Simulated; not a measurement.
The reference is InAs in the zinc blende structure (space group F-43m, No. 216).

```xyz
2
Lattice="0.0000 3.0932 3.0932 3.0932 0.0000 3.0932 3.0932 3.0932 0.0000" Properties=species:S:1:pos:R:3 pbc="T T T"
In     0.0000     0.0000     0.0000
As     1.5466     1.5466     1.5466
```

Cartesian axes are those of the cell as printed.

All numbers come from PBE (PAW, no spin-orbit coupling).

For the base:

- Volume per atom: 29.59 Å³

The change: tensile biaxial strain of 1.50 % in the plane normal to [001], as in epitaxy on a mismatched substrate; the out-of-plane cell vector and the atoms relax.

Task: What does the calculation give for the volume per atom and energy relative to the base after the change?

Result: The volume per atom grows by 0.41 Å³ (29.59 Å³ → 30.00 Å³); the energy grows by 2.7 meV/atom.

No phonon test of stability was made. The final runs are not spin-polarised.
